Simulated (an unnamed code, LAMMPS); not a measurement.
**Nanocrystalline Si, 4 randomly turned grains in a cube of 3.28 nm, 1674 atoms**

Cell 32.50 × 32.50 × 32.50 Å, Si1674, 1674 atoms. Prepared with modified Tersoff potential of Kumagai et al. (Si.tersoff.mod) run with LAMMPS: 60 ps at 1200 K and cooling over 30 ps at zero pressure, scaled to the PBE lattice parameter, minimised. 

That structure was relaxed on with PBE, support functions at accuracy medium on the grid of 420 eV (unnamed code). Basis: localised support functions (accuracy medium) on a full density matrix. k-points: zone centre alone; occupations: Fermi-Dirac, 0.030 eV; spin polarisation not allowed. Spin-orbit coupling is left out.

Geometry partly relaxed: the largest remaining force component is 0.477 eV/Å.

**Question.** What does DFT change in the classical structure?

**Answer.** The energy falls by 13.7 meV an atom over 12 steps; atoms move by 0.153 Å root mean square, 1.34 Å at most.
| quantity | classical minimum | after DFT steps |
|---|---|---|
| 3-fold atoms (%) | 0.1 | 1.1 |
| 4-fold atoms (%) | 92.4 | 96.3 |
| 5-fold atoms (%) | 7.2 | 2.6 |
| 6-fold atoms (%) | 0.3 | 0.0 |
| spread of bond angles (°) | 11.7 | 10.0 |
| energy over the crystal(s), each by its own level (eV/atom) | 0.147 | 0.134 |
